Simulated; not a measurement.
Ga(As,Sb): Ga₈As₇Sb

A 16-atom cell of Ga(As,Sb) started in the zinc blende structure, site fractions As 0.875, Sb 0.125, short-range order -0.14 in the first shell of the mixed sites (0 is random, a negative value favours unlike neighbours), space group F-43m at the end, an ordered arrangement that its symmetry holds.

The mixing enthalpy is taken against the end members in the zinc blende type, relaxed in the same cell and mesh.

Calculation: PBE (plane waves to 420 eV, PAW). Scalar-relativistic, without spin–orbit coupling; with elements this heavy it can move edges by tenths of an eV. Its k-point mesh 4×4×4, Fermi–Dirac width 0.01 eV.

```
Quantity                                                                                                Value
----------------------------------------------------------  -------------------------------------------------
volume per atom                                                                                      24.51 Å³
As–Ga bonds                                                      2.503 Å on average, from 2.486 to 2.518 (28)
Ga–Sb bonds                                                       2.606 Å on average, from 2.606 to 2.606 (4)
mixing enthalpy per site of the mixed sublattice                                                       32 meV
departure of the mean lattice parameter from Vegard's line  under 0.15 %, inside the noise of the relaxations
PBE gap over the mesh and listed points off it                                            closed or nearly so
```

```
CELL_PARAMETERS angstrom
      0.00000     5.80925     5.80925
      5.80925     0.00000     5.80925
      5.80925     5.80925     0.00000
ATOMIC_POSITIONS crystal
  Ga 0.99549 0.01352 0.99549
  Ga 0.99904 0.00032 0.50032
  Ga 0.99549 0.49549 0.99549
  Ga 0.99549 0.49549 0.51352
  Ga 0.50032 0.00032 0.99904
  Ga 0.50032 0.00032 0.50032
  Ga 0.51352 0.49549 0.99549
  Ga 0.50032 0.49904 0.50032
  As 0.12487 0.12513 0.12487
  As 0.12487 0.12513 0.62513
  Sb 0.12500 0.62500 0.12500
  As 0.12487 0.62487 0.62513
  As 0.62513 0.12513 0.12487
  As 0.62500 0.12500 0.62500
  As 0.62513 0.62487 0.12487
  As 0.62513 0.62487 0.62513
```
